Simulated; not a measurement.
Consider the surface energy of the Ga(010) slab, the mean of its two faces. Reaction: 16 Ga (Cmce) → cell A.

Cell A: a slab of Ga (Cmce) cut along (010), 16 atoms, square cell of 4.58 Å (21.0 Å²), symmetry Pmna within 0.02 Å, 13.4 Å thick under 16 Å of vacuum, in-plane vectors held at the crystal's; planes from bottom to top: Ga2 × 8; all atoms within 0.5 Å of the crystal's sites, in a cell too small to show a reconstruction; spin state with PBE: run without spin, k-point mesh 10×10×1.
```xyz
16
Lattice="4.5837 0.0000 0.0000 0.0000 4.5821 0.0000 0.0000 0.0000 29.0719" Properties=species:S:1:pos:R:3 pbc="T T T"
Ga     2.2918     2.7045     7.8145
Ga     2.2918     1.8990    13.3137
Ga     2.2918     0.4172     9.3802
Ga     2.2918     4.1940    11.8436
Ga     0.0000     2.6792    11.8436
Ga     0.0000     1.8739     9.3802
Ga     0.0000     0.3920    13.3137
Ga     0.0000     4.1687     7.8145
Ga     2.2918     2.6831    15.7582
Ga     2.2918     1.8776    21.2574
Ga     2.2918     0.3881    17.2283
Ga     2.2918     4.1649    19.6917
Ga     0.0000     2.7083    19.6917
Ga     0.0000     1.9029    17.2283
Ga     0.0000     0.4134    21.2574
Ga     0.0000     4.1901    15.7582
```

Reference: Ga (Cmce), 4 atoms in the cell, the relaxed perfect crystal repeated, atoms not moved again, k-point mesh 10×10×12 on the run's own vectors.

Plane-wave PAW calculations with the program, its PAW set soft_1, cutoff 500 eV. The structures are at rest with PBE, within the held lattices; other levels are single points on them. Neutral cells; Fermi-Dirac smearing of at most 0.10 eV in the solids, energies taken to zero width. The lattices are those relaxed with PBE, so at other levels the solids can be strained. A dispersion term (D3(BJ), or D4 for r2SCAN) was computed beside these levels and is taken off wherever the name lacks it. Space groups of crystals are read within 0.01 Å. Nuclei at rest; no vibrational terms. Cells are local rest points, mostly with their start's symmetry. Values are for these cell sizes.

Q: What value does r2SCAN give?

A: 1.14 J/m², for 16 Ga (Cmce) → cell A.
